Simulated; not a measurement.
# bcc Mo (1 1 0) on monoclinic HfO2 (0 1 0), 2 La on Hf sites of the substrate and one O taken out at each interface (film strained to the substrate, started from cuts of the bulks and a machine-learned relaxation; slabs La4Hf6O20 and Mo20, which can lie off the formulas)

A periodic stack without vacuum, bcc Mo (1 1 0) on monoclinic HfO2 (0 1 0), 2 La on Hf sites of the substrate and one O taken out at each interface (film strained to the substrate, started from cuts of the bulks and a machine-learned relaxation; slabs La4Hf6O20 and Mo20, which can lie off the formulas): substrate slab La4Hf6O20, film Mo20, surface cells [[0, 1], [-1, 0]] and [[-2, 0], [-3, -2]], film strained by -2.3 and -1.3 %, outermost planes O/O and Mo/Mo as cut, which need not be the usual terminations and can put a slab off its formula.

The start was prepared with a machine-learned potential, and the result is one local minimum, with the in-plane cell held and forces under 0.04 eV/Å; the film can end far from its bulk form.

These are PBE (plane waves to 420 eV, PAW) values and carry that method's errors. No spin–orbit coupling; the runs are not spin-polarised; PBE gaps are too small against experiment. Its k-point mesh 5×5×1, Fermi–Dirac width 0.05 eV.

| Item | Value |
|---|---|
| interface area | 27.2 Å² |
| period | 26.43 Å |
| heights between the nearest atoms of the two slabs at the two interfaces | 0.97 and 0.84 Å |
| La–Mo contacts across the interfaces within 1.22 times the sum of covalent radii | 20, mean 3.79 Å |
| Mo–O contacts across the interfaces within 1.22 times the sum of covalent radii | 10, mean 2.14 Å |

```xyz
50
Lattice="5.3498 0.0023 -0.1943 0.8659 5.0886 0.0930 0.1501 -0.6317 26.4373" Properties=species:S:1:pos:R:3 pbc="T T T"
La     0.9908     1.1812     2.3492
La     3.8132     3.4987     2.0079
Hf     1.1209     3.3678     5.2596
Hf     3.8512     1.1624     4.6704
O      0.2794     0.0554     4.2036
O      4.6065     4.4268     5.7416
O      3.1826     0.4633     2.7792
O      0.8944     3.5763     1.3359
O      5.0909     2.5411     3.6454
O      2.4104     2.6228     3.8050
O      3.1498     1.9994     0.1412
Hf     1.2880     1.0376     7.8287
Hf     3.8352     3.3874     7.3213
Hf     1.1193     3.2464    10.3623
Hf     3.9778     1.1370    10.0041
O      0.5285     0.0623     9.5249
O      4.1559    -0.5752    11.0533
O      2.0239     4.3891     6.8786
O      3.1237     0.0076     8.4228
O      5.2455     1.9719     6.2777
O      5.1697     2.4672     8.7919
O      2.4969     2.4486     8.9187
O      2.5838     1.9510     6.2663
La     1.3025     1.1542    13.6019
La     4.0511     3.4104    12.9124
O      3.5224     0.5122    13.8190
O      5.3674     1.9471    11.4789
O      4.8028     2.3630    14.8769
O      1.9785     3.4072    14.3545
O      2.6162     2.2620    11.4482
Mo     1.5807     0.6526    16.5680
Mo     4.0774     0.6152    15.8344
Mo     0.7129     3.3602    16.3059
Mo     3.3262     3.2087    16.2370
Mo     5.2093     1.9687    18.4209
Mo     2.5781     1.9794    18.5008
Mo     4.3463     4.4848    18.5124
Mo     1.6291     4.5059    18.6812
Mo     3.5306     3.1809    20.7786
Mo     6.1996     3.1761    20.6970
Mo     1.7450     0.6311    20.8106
Mo     4.4070     0.6528    20.7119
Mo     1.8071     4.3931    23.1213
Mo     4.5129     4.4102    23.0652
Mo     5.3944     1.8759    23.0074
Mo     2.6917     1.8857    23.0626
Mo     4.6310     0.5012    25.1766
Mo     1.8863     0.5233    25.2708
Mo     3.6007     3.0727    25.2237
Mo     6.3121     3.1764    25.6719
```
